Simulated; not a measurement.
**A computed series for BaTiO3: response to strain**

Base system: BaTiO3 in the cubic perovskite structure (space group Pm-3m, No. 221; a = 3.9699 Å). Axes: x, y, z lie along the cube axes.

Strains are applied to the cell and any free atomic positions relax; under biaxial strain the out-of-plane vector relaxes too.

Method: Kohn–Sham DFT with the PBEsol functional, run with PAW and 420 eV plane waves, no SOC.

Notes on the quantities. energy relative to the base: free energy F.

| case | energy relative to the base | gap character | volume per atom |
|---|---|---|---|
| base | 0 meV/atom | – | 12.51 Å³ |
| biaxial strain −2.50 %, plane normal [111], relaxed out of plane | +20 meV/atom | direct at Γ | 12.07 Å³ |
| biaxial strain −2.00 %, plane normal [111], relaxed out of plane | +13 meV/atom | direct at Γ | 12.16 Å³ |
| biaxial strain −1.50 %, plane normal [111], relaxed out of plane | +7.0 meV/atom | indirect, T → Γ | 12.25 Å³ |
| biaxial strain −1.00 %, plane normal [111], relaxed out of plane | +3.1 meV/atom | indirect, T → Γ | 12.33 Å³ |
| biaxial strain −0.50 %, plane normal [111], relaxed out of plane | +0.7 meV/atom | indirect, T → Γ | 12.42 Å³ |

No phonon test of stability was made. All final runs are without spin polarisation. Many cubic perovskites are stable only at high temperature; tilts and polar distortions were not tested. This is not the structure that BaTiO3 has at room temperature and ambient pressure. k-point labels follow each cell's own Brillouin zone.
